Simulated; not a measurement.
The parent structure is BaO in the rock salt structure (space group Fm-3m, No. 225; a = 5.573 Å). Axes: x, y, z lie along the cube axes.

(Cell as relaxed with PBE.)

Levels (PAW): PBE (420 eV, no spin-orbit coupling); PBEsol (420 eV, no spin-orbit coupling).

Each level relaxes its own structure.

```json
[
 {"base": "volume per atom", "PBE": "21.64 Å³", "PBEsol": "20.68 Å³"},
 {"base": "lattice parameter a", "PBE": "5.573 Å", "PBEsol": "5.490 Å"},
 {"base": "band gap", "PBE": "2.10 eV", "PBEsol": "1.84 eV"}
]
```

Perturbation: a free-standing slab of 7 layers (14 atoms, 2 a layer) is cut normal to the z axis, with 15 Å of vacuum and the in-plane cell held at bulk.

```tsv
quantity	PBE	PBEsol
band gap	2.18 eV	?
smallest direct gap	2.20 eV	?
excess energy per area of both faces (slab less bulk energy over the cell's area: twice a surface energy)	0.61 J/m²	?
```

### Question
Predict the PBEsol column.

### Answer

- band gap, PBEsol: 1.96 eV
- smallest direct gap, PBEsol: 1.99 eV
- excess energy per area of both faces (slab less bulk energy over the cell's area: twice a surface energy), PBEsol: 0.71 J/m²

PBE's band gap lies 0.22 eV above PBEsol's; PBE's smallest direct gap lies 0.21 eV above PBEsol's; PBE's excess energy per area of both faces lies 0.10 J/m² below PBEsol's. Neither level is exact; PBEsol is the comparison here, not a measurement.

The excess energy carries the mismatch between the slab's and the bulk's meshes. No phonon test of stability was made.
